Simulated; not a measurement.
Rock-salt AgI (model structure) was calculated with r²SCAN (PAW).

Run with plane-wave cutoff 500 eV, 12×12×12 k mesh, Fermi–Dirac smearing 0.05 eV, no spin polarisation, scalar-relativistic PAW data made under PBE.

Cell (relaxed at this level):

```
CELL_PARAMETERS angstrom
      0.00000     3.06250     3.06250
      3.06250     0.00000     3.06250
      3.06250     3.06250     0.00000
ATOMIC_POSITIONS crystal
  Ag 0.00000 0.00000 0.00000
  I  0.50000 0.50000 0.50000
```

**Question.** Give the computed band gap.

**Answer.** 
- band gap: 1.19 eV (on the SCF k mesh)

Note: the relaxation could raise the start's symmetry but not lower it, so the cell can be a saddle point.

Spin–orbit coupling is not included; with these elements it can move the gap by several tenths of an eV or more.

The result took about 60 core-seconds (a rough figure).

A model structure was made by putting elements into a prototype or built by hand; it is no filed structure, need not be a known phase, and can be a saddle point held by its symmetry.
